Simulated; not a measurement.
**KMgF3, response to strain**

Take KMgF3 in the cubic perovskite structure (space group Pm-3m, No. 221; a = 3.9913 Å) as the base. Axes: x, y, z lie along the cube axes.

Strains are applied to the cell and any free atomic positions relax; under biaxial strain the out-of-plane vector relaxes too.

Levels (PAW): PBEsol (420 eV, scalar-relativistic without spin-orbit coupling); r2SCAN (500 eV, no SOC); HSE06 (420 eV, no spin-orbit coupling).

Band gaps by level, all at the geometries relaxed with PBEsol:

```json
[
 {"case": "base", "PBEsol": "7.12 eV", "r2SCAN": "8.24 eV", "HSE06": "9.54 eV"},
 {"case": "biaxial strain −2.53 %, plane normal [110], relaxed out of plane", "PBEsol": "7.35 eV", "r2SCAN": "8.49 eV", "HSE06": "(withheld)"},
 {"case": "biaxial strain −0.95 %, plane normal [111], relaxed out of plane", "PBEsol": "7.21 eV", "r2SCAN": "8.33 eV", "HSE06": "9.64 eV"},
 {"case": "isotropic strain −1.62 %", "PBEsol": "7.49 eV", "r2SCAN": "8.63 eV", "HSE06": "9.95 eV"},
 {"case": "isotropic strain −1.34 %", "PBEsol": "7.42 eV", "r2SCAN": "(withheld)", "HSE06": "(withheld)"}
]
```

Q: What belongs in the blanks?

A: 
- biaxial strain −2.53 %, plane normal [110], relaxed out of plane, HSE06: 9.80 eV
- isotropic strain −1.34 %, r2SCAN: 8.56 eV
- isotropic strain −1.34 %, HSE06: 9.88 eV

Single points use the geometry relaxed with PBEsol. The hybrid gap comes from the SCF mesh plus the semilocal run's edge points and a few special points and is an upper bound. Whether these cells are dynamically stable was not tested.
